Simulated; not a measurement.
## Point defect W on the Si site (W_Si) in alpha quartz

Calculation: PBE, PAW (plane waves to 420 eV). A 2×2×2 supercell of 72 sites was used; the energies come from a 2×2×2 Γ-centred sampling of its zone. Site at the start: the Si site. Finite-size and sampling errors can reach tenths of an eV here. PBE underestimates the host's gap, which shifts levels and can delocalise carriers. Spin–orbit coupling is left out, which matters for these heavy elements. Each state is the lowest found from its start.

Formation energies E_f are those of the neutral cell. Chemical conditions: Si-rich (Δμ(Si) = 0.00 eV, Δμ(W) = -1.02 eV, bounded by tetragonal WSi2; only phases computed here count, gases as isolated molecules at 0 K). Reference phases: Si: silicon, W: bcc W.

```tsv
charge	moment (μB)	point group	largest move off a lattice site (Å)	E_f, Si-rich (eV)	above the lowest spin state (eV)
+2	not spin-polarised	C2	0.27	–	0.00
+1	1.0	C2	0.37	–	0.00
0	2.0	C2	0.42	6.73	0.00
0	not spin-polarised	C2	0.77	6.82	0.09
−1	1.0	C1	0.70	–	0.00
−1	1.0	C1	0.68	–	0.00
```

Point groups are those of the whole cell at tolerances of 0.03 and 0.1 Å ("near" where only the looser one holds); none is given for unsettled states.

Starting moments that weren't kept: charge −1 began with 3 μB and ended with 1.0.

All states together cost roughly 6 core-hours.
